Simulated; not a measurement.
# Polytypes of GaP

Each stacking of close-packed layers was relaxed in full (another structure type may lie lower); h and c name layers with hexagonal and cubic neighbours, and n counts the layers along c. The k-point meshes leave errors of the order of half a meV per atom in these differences.

Methods: PBE (plane waves to 420 eV, PAW); HSE06 (plane waves to 420 eV, PAW). Geometries and values that name no level are of the first. Scalar-relativistic, without spin–orbit coupling; PBE gaps are too small against experiment. HSE06 ran on meshes of its own (6×6×2); its edges and gaps are taken over the mesh and over extra points off it, mostly where PBE has its edges.

```json
[
 {"polytype (h, c layers)": "6H (hcchcc)", "hexagonality (%)": "33", "space group": "P6_3mc", "a (Å)": "3.889", "c/(n a)": "0.8189", "E − E(3C), PBE (meV/atom)": "+2.7", "PBE gap (eV)": "–", "HSE06 gap (eV)": "–"},
 {"polytype (h, c layers)": "9H (hcccchhhc)", "hexagonality (%)": "44", "space group": "P3m1", "a (Å)": "3.888", "c/(n a)": "0.8198", "E − E(3C), PBE (meV/atom)": "+3.9", "PBE gap (eV)": "–", "HSE06 gap (eV)": "–"},
 {"polytype (h, c layers)": "24R (hccchhhc)", "hexagonality (%)": "50", "space group": "R3m", "a (Å)": "3.887", "c/(n a)": "0.8202", "E − E(3C), PBE (meV/atom)": "+4.4", "PBE gap (eV)": "–", "HSE06 gap (eV)": "–"},
 {"polytype (h, c layers)": "4H (hchc)", "hexagonality (%)": "50", "space group": "P6_3mc", "a (Å)": "3.887", "c/(n a)": "0.8201", "E − E(3C), PBE (meV/atom)": "+4.2", "PBE gap (eV)": "–", "HSE06 gap (eV)": "2.24"},
 {"polytype (h, c layers)": "7H (hccchhh)", "hexagonality (%)": "57", "space group": "P3m1", "a (Å)": "3.886", "c/(n a)": "0.8207", "E − E(3C), PBE (meV/atom)": "+5.2", "PBE gap (eV)": "–", "HSE06 gap (eV)": "–"},
 {"polytype (h, c layers)": "10H (hcchhhchhc)", "hexagonality (%)": "60", "space group": "P3m1", "a (Å)": "3.886", "c/(n a)": "0.8209", "E − E(3C), PBE (meV/atom)": "+5.3", "PBE gap (eV)": "–", "HSE06 gap (eV)": "–"},
 {"polytype (h, c layers)": "9H (hccchhhhh)", "hexagonality (%)": "67", "space group": "P3m1", "a (Å)": "3.885", "c/(n a)": "0.8214", "E − E(3C), PBE (meV/atom)": "+6.1", "PBE gap (eV)": "–", "HSE06 gap (eV)": "–"}
]
```
